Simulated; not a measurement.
Effect of electrons 1.5×10^21 cm⁻³ on Mg2Ge

The parent structure is Mg2Ge in the anti-fluorite structure (space group Fm-3m, No. 225; a = 6.3671 Å).

One thing is altered: 0.0968 electrons added to each cell, a density of 1.5×10^21 cm⁻³, with a uniform compensating background at fixed cell and a 300 K Fermi–Dirac width.

The values are results of r2SCAN (plane waves to 500 eV, PAW, no SOC), not measurements. Γ-centred 16×16×16 mesh, Fermi–Dirac width 0.0259 eV.

The gap between the host's bands decreases by 0.02 eV to 0.42 eV and the gap character stays indirect, Γ → X. The valley order (the lowest conduction-band minima on the path, energy above the VBM, named in the base's zone) goes from X along ⟨100⟩ 0.44 eV; L along ⟨111⟩ 1.56 eV; Γ 1.67 eV to X along ⟨100⟩ 0.42 eV; L along ⟨111⟩ 1.55 eV; Γ 1.65 eV and the Fermi level relative to the doped band's edge (positive inside the band; to 0.05 eV) comes out as +0.55 eV.

Carriers are added with a uniform compensating background; total energy and stress of such cells depend on the potential's zero and are not compared; many-body gap narrowing is missing at this level. Whether these cells are dynamically stable was not tested.

The program is an electronic-structure code.
